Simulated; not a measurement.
## What biaxial strain +2.50 %, plane normal [111], relaxed out of plane does to Na2S

Take Na2S in the anti-fluorite structure (space group Fm-3m, No. 225; a = 6.568 Å) as the base. Axes: x, y, z lie along the cube axes.

It is then changed as follows: tensile biaxial strain of 2.50 % in the plane normal to [111], as in epitaxy on a mismatched substrate; the out-of-plane cell vector and the atoms relax.

Computed with PBE (PAW, no SOC). k-mesh 9×9×9 (Γ-centred); smearing 0.05 eV (Fermi–Dirac).

| quantity | base | changed | shift |
|---|---|---|---|
| space group | Fm-3m (No. 225) | R-3m (No. 166) | – |
| shortest interatomic distance | 2.844 Å | 2.820 Å | -0.024 Å |
| energy relative to the base (free energy F) | 0 meV/atom | +4.9 meV/atom | +4.9 meV/atom |
| pressure (mean of the normal stresses, compression positive) | 0.00 GPa | -0.86 GPa | -0.86 GPa |
| band gap | 2.45 eV | 2.27 eV | -0.18 eV |
| gap character | direct at Γ | direct at Γ | – |
| valence-band top at Γ (three highest levels, from the VBM) | 0.00, 0.00, 0.00 eV | 0.00, -0.09, -0.09 eV | – |
| valley order (the lowest conduction-band minima on the path, energy above the VBM, named in the base's zone) | Γ 2.45 eV; X along ⟨100⟩ 3.84 eV | Γ 2.27 eV; X along [001] 3.75 eV | – |
| out-of-plane strain | – | -1.54 % | – |
| ratio −ε⊥/ε∥ | – | 0.62 | – |
| mean in-plane stress (compression positive) | – | -1.3 GPa | – |

Stability against distortions was not tested. Labels are those of the standard path for the cell's own space group.
